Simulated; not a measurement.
C with two functionals, Li interstitial (started 1.45 Å from the nearest host atom)

Start from an 8-atom supercell of C in the diamond structure (space group Fd-3m, No. 227; a = 3.5716 Å) at its relaxed geometry.

(Cell as relaxed with PBE.)

Levels (PAW, earlier PAW set): PBE (420 eV, no SOC); r2SCAN (500 eV, spin-orbit coupling left out).

Each level relaxes its own structure.

It is then changed as follows: one Li atom is added in an open site, starting 1.46 Å from the nearest host atom, atoms relaxed at fixed cell, starting from a slightly rattled geometry.

| quantity | PBE | r2SCAN |
|---|---|---|
| pressure | 61.0 GPa | 63.3 GPa |
| final site of the added atom | 10 C at 1.62–1.79 Å | 10 C at 1.61–1.78 Å |
| largest displacement of a host atom from its site in the perfect cell | 0.07 Å | 0.07 Å |

PBE's pressure lies 2.21 GPa below r2SCAN's; both put the added atom in the same kind of site, with distances to its neighbours that differ by about 0.01 Å; the two agree on the largest displacement of a host atom from its site in the perfect cell. Neither level is exact; r2SCAN is the comparison here, not a measurement.

The cell is small, so the values are those of an ordered compound at a high defect concentration; dilute-limit values will differ. A case with no gap was solved on a k-mesh chosen for an insulator, which is coarse for it. Seeded moments were not kept for Li interstitial (started 1.46 Å from the nearest host atom) and Li interstitial (started 1.45 Å from the nearest host atom).
